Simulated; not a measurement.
Band offset of MgSe/ZnSe (110) on Ge by the potential line-up, from a (110) superlattice of 7 layers of MgSe and 7 of ZnSe (both in the zinc blende type), in-plane lattice that of Ge; the cell holds Mg7Se14Zn7 (MgSe held in this type, which need not be the stable form); the substrate's cell, relaxed on its own mesh, departs from cubic by 0.3 %. Offsets are the edge of ZnSe less that of MgSe.

Levels used, each named beside its values: PBE (plane waves to 420 eV, PAW); HSE06 (plane waves to 420 eV, PAW). Geometries and values that name no level are of the first. Spin–orbit coupling is left out; PBE gaps are too small against experiment. Its k-point mesh 6×4×1, Fermi–Dirac width 0.01 eV. HSE06 ran on meshes of its own (5×4×5); its edges and gaps are taken over the mesh and over extra points off it, mostly where PBE has its edges.

```json
[
 {"quantity (eV)": "valence edge over the bulk's mean potential (HSE06)", "MgSe": "0.059", "ZnSe": "0.712"},
 {"quantity (eV)": "conduction edge over the same (HSE06)", "MgSe": "3.464", "ZnSe": "2.915"}
]
```

In the superlattice the mean electrostatic potential energy in ZnSe lies -0.088 eV against that in MgSe (PBE).

**Question.** Work out the offsets and the type of alignment.

**Answer.** Valence: 0.712 − (0.059) + (-0.088) = +0.56 eV. Conduction: 2.915 − (3.464) + (-0.088) = -0.64 eV. The junction is type I (straddling).
